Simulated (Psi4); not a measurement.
Psi4 1.11, M06-L/def2-tzvp: V(O)(F)(Me)2 ([CH3][V]([CH3])(=[O])[F]), 11 atoms. The geometry is a generated start, not checked to be a minimum at this level.

```
Property                                                  Value
-------------------------------  ------------------------------
task                                                   gradient
method                                                    m06-l
basis                                                 def2-tzvp
memory                                                     7 GB
scf_type                                           df (default)
guess                            auto, which took SAD (default)
diis_max_vecs                                      10 (default)
scf_initial_accelerator                         adiis (default)
e_convergence                                   1e-08 (default)
d_convergence                                   1e-08 (default)
basis functions (reference run)                             205
grid points (reference run)                             2010557
```

```xyz
11

V      0.8414    -0.0862     0.1167
O      1.4702     0.7273    -0.9855
F      1.6254    -0.9379     1.2779
C     -0.3157    -1.2845    -1.0091
H     -1.1793    -0.7104    -1.3697
H     -0.6680    -2.1027    -0.3663
H      0.1923    -1.7105    -1.8778
C     -0.3216     1.3348     0.9333
H      0.2617     2.1459     1.3781
H     -0.9179     0.8520     1.7206
H     -0.9885     1.7722     0.1818
```

Yardstick: the run with dft_radial_points = 200, dft_spherical_points = 974, dft_pruning_scheme = none (default), which is not proven converged either. Single runs; times are not shown.

Settings tried, all else as in the reference:
- dft_radial_points = 75 (default), dft_spherical_points = 302 (default), dft_pruning_scheme = treutler
- dft_radial_points = 150, dft_spherical_points = 770
- dft_radial_points = 50, dft_spherical_points = 194
- dft_radial_points = 99, dft_spherical_points = 590, dft_pruning_scheme = robust
- dft_radial_points = 75 (default), dft_spherical_points = 302 (default)
- dft_radial_points = 25, dft_spherical_points = 50
- dft_radial_points = 75 (default), dft_spherical_points = 434
- dft_radial_points = 75 (default), dft_spherical_points = 302 (default), dft_pruning_scheme = robust
- dft_radial_points = 35, dft_spherical_points = 110
- dft_radial_points = 99, dft_spherical_points = 590
- dft_radial_points = 99, dft_spherical_points = 590, dft_pruning_scheme = treutler

### Question
Sort the settings: which keep to the reference within 1.0 meV/atom in energy, 10 meV/Å in forces (largest component), and which don't?

### Answer
Within it: dft_radial_points = 150, dft_spherical_points = 770. Outside: dft_radial_points = 99, dft_spherical_points = 590, dft_pruning_scheme = robust; dft_radial_points = 99, dft_spherical_points = 590; dft_radial_points = 75 (default), dft_spherical_points = 302 (default), dft_pruning_scheme = robust; dft_radial_points = 75 (default), dft_spherical_points = 434; dft_radial_points = 75 (default), dft_spherical_points = 302 (default); dft_radial_points = 50, dft_spherical_points = 194; dft_radial_points = 75 (default), dft_spherical_points = 302 (default), dft_pruning_scheme = treutler; dft_radial_points = 99, dft_spherical_points = 590, dft_pruning_scheme = treutler; dft_radial_points = 25, dft_spherical_points = 50; dft_radial_points = 35, dft_spherical_points = 110.

```csv
setting,grid points,energy against the reference,difference in forces (largest component)
the reference,2010557,—,—
"dft_radial_points = 150, dft_spherical_points = 770",1199102,−0.0083 meV/atom,1.3 meV/Å
"dft_radial_points = 99, dft_spherical_points = 590, dft_pruning_scheme = robust",426908,−0.17 meV/atom,17 meV/Å
"dft_radial_points = 99, dft_spherical_points = 590",608838,−0.18 meV/atom,18 meV/Å
"dft_radial_points = 75 (default), dft_spherical_points = 302 (default), dft_pruning_scheme = robust",163048,−1.5 meV/atom,93 meV/Å
"dft_radial_points = 75 (default), dft_spherical_points = 434",340994,−1.5 meV/atom,93 meV/Å
"dft_radial_points = 75 (default), dft_spherical_points = 302 (default)",237418,−1.5 meV/atom,95 meV/Å
"dft_radial_points = 50, dft_spherical_points = 194",103145,−44 meV/atom,460 meV/Å
"dft_radial_points = 75 (default), dft_spherical_points = 302 (default), dft_pruning_scheme = treutler",131104,−17 meV/atom,570 meV/Å
"dft_radial_points = 99, dft_spherical_points = 590, dft_pruning_scheme = treutler",318932,−16 meV/atom,580 meV/Å
"dft_radial_points = 25, dft_spherical_points = 50",13373,+100 meV/atom,960 meV/Å
"dft_radial_points = 35, dft_spherical_points = 110",41062,+21 meV/atom,2600 meV/Å
```

Total energies are compared; such shifts often cancel in part in energy differences. The gradients leave out the derivatives of the grid weights. No test of the SCF solution's stability was run. The tolerance is a choice made for this comparison.
